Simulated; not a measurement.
A periodic model of liquid or glassy (it is in mid-quench) zirconia (Zr$_{24}$O$_{48}$): The frame is taken from the quench, at a set temperature of 1485 K (mean kinetic temperature of the ramp that ends there 1541 K), run with the CHGNet potential and a short-range wall. O atoms were pushed apart under 1.9 Å during the dynamics, to hinder bonds among them. The volume is set by the preparation, not predicted. It is a model cell: composition and starting density were chosen by hand, and all elements were melted together. The stretch lasted under a few ps.

```yaml
crystal:
  lattice:
    - [9.78664, 0.00000, 0.00000]
    - [0.00000, 9.78664, 0.00000]
    - [0.00000, 0.00000, 9.78664]
  atoms:
    - { symbol: Zr, position: [0.37462, 0.66556, 0.75474] }
    - { symbol: Zr, position: [0.93706, 0.43921, 0.12546] }
    - { symbol: Zr, position: [0.39558, 0.01735, 0.64685] }
    - { symbol: Zr, position: [0.27905, 0.17262, 0.26554] }
    - { symbol: Zr, position: [0.08980, 0.10452, 0.87089] }
    - { symbol: Zr, position: [0.71723, 0.16368, 0.71508] }
    - { symbol: Zr, position: [0.12400, 0.51079, 0.43142] }
    - { symbol: Zr, position: [0.66700, 0.73923, 0.14588] }
    - { symbol: Zr, position: [0.77753, 0.11270, 0.07438] }
    - { symbol: Zr, position: [0.07025, 0.89030, 0.26687] }
    - { symbol: Zr, position: [0.02402, 0.14318, 0.50792] }
    - { symbol: Zr, position: [0.07114, 0.43574, 0.77333] }
    - { symbol: Zr, position: [0.68729, 0.76000, 0.68835] }
    - { symbol: Zr, position: [0.33224, 0.55632, 0.14967] }
    - { symbol: Zr, position: [0.97571, 0.77282, 0.95050] }
    - { symbol: Zr, position: [0.46845, 0.76691, 0.37592] }
    - { symbol: Zr, position: [0.66888, 0.44718, 0.90904] }
    - { symbol: Zr, position: [0.47595, 0.41585, 0.59382] }
    - { symbol: Zr, position: [0.55919, 0.31004, 0.24855] }
    - { symbol: Zr, position: [0.78582, 0.46226, 0.51012] }
    - { symbol: Zr, position: [0.06144, 0.78889, 0.62892] }
    - { symbol: Zr, position: [0.41615, 0.26296, 0.91480] }
    - { symbol: Zr, position: [0.71095, 0.01639, 0.41190] }
    - { symbol: Zr, position: [0.37554, 0.91691, 0.00298] }
    - { symbol: O, position: [0.88200, 0.97069, 0.29475] }
    - { symbol: O, position: [0.85354, 0.93094, 0.03973] }
    - { symbol: O, position: [0.49964, 0.21140, 0.68312] }
    - { symbol: O, position: [0.21285, 0.28870, 0.89742] }
    - { symbol: O, position: [0.57498, 0.90254, 0.06803] }
    - { symbol: O, position: [0.80320, 0.19159, 0.50718] }
    - { symbol: O, position: [0.89376, 0.11606, 0.82754] }
    - { symbol: O, position: [0.11362, 0.30376, 0.36480] }
    - { symbol: O, position: [0.65406, 0.14402, 0.26491] }
    - { symbol: O, position: [0.65216, 0.21862, 0.91831] }
    - { symbol: O, position: [0.64665, 0.62718, 0.85242] }
    - { symbol: O, position: [0.36814, 0.87683, 0.22941] }
    - { symbol: O, position: [0.84570, 0.64670, 0.10433] }
    - { symbol: O, position: [0.00669, 0.55291, 0.60603] }
    - { symbol: O, position: [0.92546, 0.47525, 0.33939] }
    - { symbol: O, position: [0.96505, 0.96301, 0.58182] }
    - { symbol: O, position: [0.13075, 0.48917, 0.12172] }
    - { symbol: O, position: [0.88550, 0.74172, 0.77755] }
    - { symbol: O, position: [0.52834, 0.90722, 0.49527] }
    - { symbol: O, position: [0.60333, 0.38269, 0.43771] }
    - { symbol: O, position: [0.26918, 0.46171, 0.57082] }
    - { symbol: O, position: [0.48078, 0.42038, 0.05807] }
    - { symbol: O, position: [0.76738, 0.65883, 0.51244] }
    - { symbol: O, position: [0.49881, 0.62937, 0.57756] }
    - { symbol: O, position: [0.00739, 0.28396, 0.66956] }
    - { symbol: O, position: [0.35416, 0.05552, 0.85460] }
    - { symbol: O, position: [0.37040, 0.37961, 0.26360] }
    - { symbol: O, position: [0.28961, 0.62481, 0.35842] }
    - { symbol: O, position: [0.68781, 0.38051, 0.70050] }
    - { symbol: O, position: [0.88657, 0.40280, 0.90692] }
    - { symbol: O, position: [0.49555, 0.86662, 0.77534] }
    - { symbol: O, position: [0.28972, 0.83109, 0.60982] }
    - { symbol: O, position: [0.44923, 0.46396, 0.78534] }
    - { symbol: O, position: [0.70869, 0.97075, 0.63762] }
    - { symbol: O, position: [0.04536, 0.75129, 0.43328] }
    - { symbol: O, position: [0.19635, 0.13226, 0.68554] }
    - { symbol: O, position: [0.67802, 0.81739, 0.32275] }
    - { symbol: O, position: [0.38435, 0.12017, 0.43959] }
    - { symbol: O, position: [0.13096, 0.77984, 0.10931] }
    - { symbol: O, position: [0.09723, 0.90402, 0.83662] }
    - { symbol: O, position: [0.54546, 0.60716, 0.24188] }
    - { symbol: O, position: [0.43194, 0.15484, 0.11752] }
    - { symbol: O, position: [0.17319, 0.62931, 0.81610] }
    - { symbol: O, position: [0.94002, 0.22253, 0.09871] }
    - { symbol: O, position: [0.13185, 0.05509, 0.38009] }
    - { symbol: O, position: [0.70263, 0.36551, 0.11426] }
    - { symbol: O, position: [0.39431, 0.69590, 0.97724] }
    - { symbol: O, position: [0.16030, 0.05228, 0.11571] }
```

All values below come from PBE, scalar-relativistic without spin-orbit coupling (plane waves to 420 eV, PAW). Sampling: the zone centre alone; Fermi-Dirac width 0.1 eV; no spin polarisation.

Question: What static pressure (without the ions' kinetic part) does the frame have on this sampling and cutoff?

Answer: -2.99 GPa

Question: List the forces that the calculation returns.

Answer: 
| atom | Fx | Fy | Fz |
|---|---|---|---|
| Zr1 | -0.74 | 2.18 | 1.35 |
| Zr2 | -0.61 | -1.50 | 0.81 |
| Zr3 | -1.95 | 0.24 | -1.93 |
| Zr4 | -1.86 | -0.86 | 1.85 |
| Zr5 | 0.98 | 0.70 | -0.33 |
| Zr6 | 2.01 | -0.27 | 0.69 |
| Zr7 | 0.94 | -0.37 | -1.30 |
| Zr8 | 0.36 | 0.54 | -1.74 |
| Zr9 | 0.63 | 0.80 | -0.12 |
| Zr10 | 0.17 | 0.66 | -0.03 |
| Zr11 | -0.43 | 1.75 | 2.55 |
| Zr12 | -0.25 | -0.27 | 0.68 |
| Zr13 | -0.52 | 0.95 | -0.76 |
| Zr14 | -0.01 | 0.84 | 0.32 |
| Zr15 | 1.05 | 1.68 | 3.32 |
| Zr16 | -2.84 | -1.20 | -0.46 |
| Zr17 | 1.20 | -2.40 | 1.28 |
| Zr18 | -2.92 | -1.66 | -1.11 |
| Zr19 | -1.09 | 3.54 | -2.84 |
| Zr20 | 2.44 | 0.59 | -0.86 |
| Zr21 | 0.27 | 0.97 | 0.07 |
| Zr22 | -0.95 | -1.25 | 0.48 |
| Zr23 | 1.08 | -2.16 | 0.32 |
| Zr24 | 1.49 | -1.77 | 3.64 |
| O25 | -0.75 | 1.09 | 0.76 |
| O26 | 1.14 | -2.17 | -1.36 |
| O27 | -0.14 | -0.56 | 0.69 |
| O28 | -0.16 | 1.46 | 0.02 |
| O29 | -0.22 | 0.65 | -1.46 |
| O30 | -0.19 | 0.18 | 0.42 |
| O31 | -1.62 | -0.04 | 0.56 |
| O32 | 0.79 | 0.42 | 0.67 |
| O33 | 1.98 | -3.25 | -0.32 |
| O34 | -0.93 | -0.98 | -0.86 |
| O35 | 0.15 | 3.16 | -0.89 |
| O36 | 0.12 | -0.73 | 0.52 |
| O37 | 1.19 | -0.86 | -1.54 |
| O38 | -0.26 | -0.42 | 0.15 |
| O39 | -1.91 | -0.16 | 0.70 |
| O40 | 0.56 | -0.94 | 0.29 |
| O41 | 0.57 | 0.26 | -0.11 |
| O42 | -0.95 | -0.13 | -1.87 |
| O43 | 0.45 | 1.62 | 1.08 |
| O44 | 1.68 | 0.83 | -0.07 |
| O45 | 0.43 | -0.53 | 1.53 |
| O46 | -0.87 | -0.18 | -2.89 |
| O47 | -0.95 | -0.60 | 2.13 |
| O48 | 0.78 | 0.21 | 1.05 |
| O49 | -0.36 | 1.56 | -0.20 |
| O50 | 0.32 | 1.11 | 1.87 |
| O51 | -2.23 | -0.75 | 1.13 |
| O52 | -0.10 | -0.19 | -1.70 |
| O53 | 1.24 | 1.41 | -1.38 |
| O54 | 1.15 | 2.56 | -0.24 |
| O55 | 0.26 | -2.14 | -0.19 |
| O56 | -1.76 | -1.18 | 0.78 |
| O57 | -0.36 | -0.68 | 2.61 |
| O58 | 0.19 | 0.38 | 0.86 |
| O59 | 1.00 | -0.43 | -1.22 |
| O60 | -0.22 | -1.96 | -1.54 |
| O61 | -0.41 | 0.81 | 0.36 |
| O62 | 0.02 | 1.08 | -0.82 |
| O63 | -1.07 | -0.64 | -1.22 |
| O64 | -0.03 | -1.00 | 0.60 |
| O65 | -1.05 | 0.29 | -0.44 |
| O66 | -0.32 | 0.85 | -1.37 |
| O67 | -0.44 | -0.10 | -0.91 |
| O68 | -0.48 | 0.32 | 0.21 |
| O69 | 2.60 | -2.51 | -2.07 |
| O70 | 2.47 | 0.97 | 0.74 |
| O71 | -0.79 | 0.19 | -0.08 |
| O72 | 1.04 | -0.03 | -0.87 |
(forces in eV/Å)
